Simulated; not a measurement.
The parent structure is Ru in the hcp (Mg type) structure (space group P6_3/mmc, No. 194; a = 2.676 Å, c = 4.224 Å; relaxed with 0.1 eV smearing). Axes: x lies along a and z along c of the hexagonal cell.

Level of theory: plane-wave PAW DFT at the LDA level (unnamed code 420 eV), no SOC.

Strains are applied to the cell and any free atomic positions relax.

One change was made to it. Results:

The shortest interatomic distance increases by 1.7 pm (261.7 pm → 263.4 pm); the energy grows by 2.9 meV/atom.

### Question
What was done to the base?
(A) uniaxial strain ε_zz = +1.00 %
(B) uniaxial strain ε_zz = −1.50 %
(C) uniaxial strain ε_zz = −3.00 %
(D) uniaxial strain ε_zz = +2.00 %
(E) uniaxial strain ε_zz = +3.00 %

### Answer
A, uniaxial strain ε_zz = +1.00 %. For comparison, the energy relative to the base in the other runs: uniaxial strain ε_zz = −1.50 % gives +7.1 meV/atom; uniaxial strain ε_zz = +3.00 % gives +25 meV/atom; uniaxial strain ε_zz = −3.00 % gives +29 meV/atom; uniaxial strain ε_zz = +2.00 % gives +12 meV/atom.

No phonon test of stability was made. All final runs are without spin polarisation.
